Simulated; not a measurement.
Several settings converged on CuAu (P4mm, 2 atoms in the cell)

```
CELL_PARAMETERS angstrom
      2.81400     0.00000     0.00000
      0.00000     2.81400     0.00000
      0.00000     0.00000     3.68835
ATOMIC_POSITIONS crystal
  Cu 0.00000 0.00000 0.01356
  Au 0.50000 0.50000 0.50000
```

Base method: PBEsol, default PAW files made with PBE (plane waves).

Base settings: basis.ecutwfc = 420 eV; kpoints.mp_grid.grid = 12 12 9; hamiltonian.xc = pbesol; hamiltonian.pseudopotentials = {kind: paw} (the program's default PAW files); scf.occupations.method = fermi_dirac; scf.occupations.width = 0.1 eV.

The count of work is k-points × plane waves × bands × iterations; it is no time. 

**The cutoff for other potential files**

Level: DFT, PBEsol, plane waves, harder PAW files (source: dft) made with PBE.

In this ladder: hamiltonian.pseudopotentials = {kind: paw, source: dft}.

The second cell is the first with its lattice scaled by 0.98.

The mesh stays at the base's, so the ladder's end is converged at best in this setting alone.

The first pressure column holds the program's estimate of the finite-basis (Pulay) stress, which hides part of the cutoff error; the other is without it.

Only quantities that move along the ladder and can be compared are tabulated.

```tsv
basis.ecutwfc	free energy less the last step's (meV/atom)	energy of the compressed cell less the first (meV/atom)	pressure (GPa)	pressure without the Pulay estimate (GPa)	largest difference of a force vector from the last step's (eV/Å)	count of work / last
315 eV	14901.68	26.38	-8.94	-814.60	0.287	0.11
385 eV	2799.52	1.10	-4.23	-201.20	0.069	0.15
490 eV	157.74	5.06	-3.99	-21.10	0.004	0.21
595 eV	4.05	5.55	-3.96	-4.64	0.000	0.28
700 eV	0.63	5.56	-3.96	-3.96	0.000	0.35
840 eV	0.49	5.55	-3.96	-3.96	0.000	0.46
1050 eV	0.18	5.55	-3.96	-3.97	0.000	0.66
1400 eV	0.00	5.55	-3.96	-3.97	0.000	1.0
```

Coarsest basis.ecutwfc that holds the energy of the compressed cell less the first within 1 meV/atom of the last step, with all finer ones: 490 eV, at 0.21 of the last step's count of work; the step before is off by 4.4 meV/atom.

Coarsest basis.ecutwfc that holds the pressure within 0.5 GPa of the last step, with all finer ones: 385 eV, at 0.15 of the last step's count of work; the step before is off by 5.0 GPa.

Coarsest basis.ecutwfc that holds the free energy within 2 meV/atom of the last step, with all finer ones: 700 eV, at 0.35 of the last step's count of work; the step before is off by 4.1 meV/atom.

The energy difference between the two cells stays within 1 meV/atom of the last step's from 490 eV on, the total only from 700 eV on: much of the error is common to both cells and cancels.

At the lowest cutoff the pressure without the Pulay estimate lies 811 GPa under the last step's, the usual sign of Pulay stress in an incomplete plane-wave basis.

**The density cutoff**

The second cell is the first with its lattice scaled by 0.98.

The mesh stays at the base's, so the ladder's end is converged at best in this setting alone.

Only quantities that move along the ladder and can be compared are tabulated.

```csv
basis.ecutrho_ratio,free energy less the last step's (meV/atom),energy of the compressed cell less the first (meV/atom),pressure (GPa)
2,-8.55,6.78,-3.43
3,-0.33,5.30,-3.99
4,-0.06,5.31,-4.00
5,-0.02,5.31,-4.00
6,-0.01,5.31,-4.00
8,0.00,5.31,-4.00
10,0.00,5.31,-4.00
12,0.00,5.31,-4.00
16,0.00,5.31,-4.00
```

Coarsest basis.ecutrho_ratio that holds the pressure within 0.2 GPa of the last step, with all finer ones: 3; the step before is off by 0.58 GPa.

Coarsest basis.ecutrho_ratio that holds the energy of the compressed cell less the first within 0.2 meV/atom of the last step, with all finer ones: 3; the step before is off by 1.5 meV/atom.

Coarsest basis.ecutrho_ratio that holds the free energy within 2 meV/atom of the last step, with all finer ones: 3; the step before is off by 8.5 meV/atom.

**The relaxed cell against the cutoff**

On CuAu (P4/mmm, 2 atoms in the cell): atoms on their sites.

In this ladder: relax = cell and atoms.

The mesh stays at the base's, so the ladder's end is converged at best in this setting alone.

Only quantities that move along the ladder and can be compared are tabulated.

```csv
basis.ecutwfc,relaxed volume (Å³/atom),relaxation steps
250 eV,15.044,81
295 eV,14.297,53
355 eV,14.212,14
420 eV,14.212,9
505 eV,14.211,7
630 eV,14.210,7
840 eV,14.210,7
```

Coarsest basis.ecutwfc that holds the relaxed volume within 0.071 Å³/atom of the last step, with all finer ones: 355 eV; the step before is off by 0.087 Å³/atom.

At the lowest cutoff the cell relaxes to a volume 5.9 % larger than at the highest. The program relaxes on a stress corrected for the finite basis.

On the base run: the starting cell has typed, rounded lattice constants, without a prior relaxation at this level. Its lattice was rescaled by up to half a per cent. One atom was moved a little off its site on purpose. Spin polarisation is off.

Left out of this page: 1 run of the series failed or unconverged.

Keys are those of the program.
